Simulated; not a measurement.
**A computed series for TiSi2: response to strain**

Start from TiSi₂ (space group Cmcm, No. 63; a = 3.546 Å, b = 13.563 Å, c = 3.580 Å). Axes: x, y, z lie along a, b, c of the conventional cell.

Strains are applied to the cell and any free atomic positions relax; under biaxial strain the out-of-plane vector relaxes too; under stress the whole cell relaxes.

All numbers come from an electronic-structure code, PBE, PAW, cutoff 420 eV, no spin-orbit coupling.

Notes on the quantities. pressure: mean of the normal stresses, compression positive.

```json
[
 {"variant": "base", "shortest interatomic distance": "2.404 Å", "pressure": "0.0 GPa", "space group": "Cmcm (No. 63)"},
 {"variant": "biaxial strain −2.91 %, plane normal [001], relaxed out of plane", "shortest interatomic distance": "2.407 Å", "pressure": "5.4 GPa", "space group": "Cmcm (No. 63)"},
 {"variant": "biaxial strain +1.24 %, plane normal [001], relaxed out of plane", "shortest interatomic distance": "2.405 Å", "pressure": "-1.9 GPa", "space group": "Cmcm (No. 63)"},
 {"variant": "biaxial strain +1.67 %, plane normal [001], relaxed out of plane", "shortest interatomic distance": "2.406 Å", "pressure": "___", "space group": "Cmcm (No. 63)"},
 {"variant": "uniaxial strain ε_xx = −2.68 %", "shortest interatomic distance": "2.395 Å", "pressure": "4.2 GPa", "space group": "Cmcm (No. 63)"},
 {"variant": "uniaxial strain ε_yy = −0.46 %", "shortest interatomic distance": "2.403 Å", "pressure": "0.5 GPa", "space group": "Cmcm (No. 63)"},
 {"variant": "uniaxial strain ε_zz = +4.30 %", "shortest interatomic distance": "___", "pressure": "___", "space group": "Cmcm (No. 63)"},
 {"variant": "uniaxial stress, 1 GPa tension along x", "shortest interatomic distance": "2.404 Å", "pressure": "–", "space group": "Cmcm (No. 63)"},
 {"variant": "tensor shear ε_xy = −0.35 %", "shortest interatomic distance": "2.404 Å", "pressure": "0.0 GPa", "space group": "P2_1/m (No. 11)"},
 {"variant": "tensor shear ε_yz = +0.42 %", "shortest interatomic distance": "2.397 Å", "pressure": "0.0 GPa", "space group": "C2/m (No. 12)"}
]
```

Problem. What belongs in the blanks?

Solution. 
- biaxial strain +1.67 %, plane normal [001], relaxed out of plane, pressure: -2.6 GPa
- uniaxial strain ε_zz = +4.30 %, shortest interatomic distance: 2.446 Å
- uniaxial strain ε_zz = +4.30 %, pressure: -5.8 GPa

Without a gap, meshes like the base's 14×14×13 leave anisotropic stresses uncertain by several tenths of a GPa, and small strain energies with them. Beyond what the load breaks, stability against distortions was not tested. All final runs are without spin polarisation.
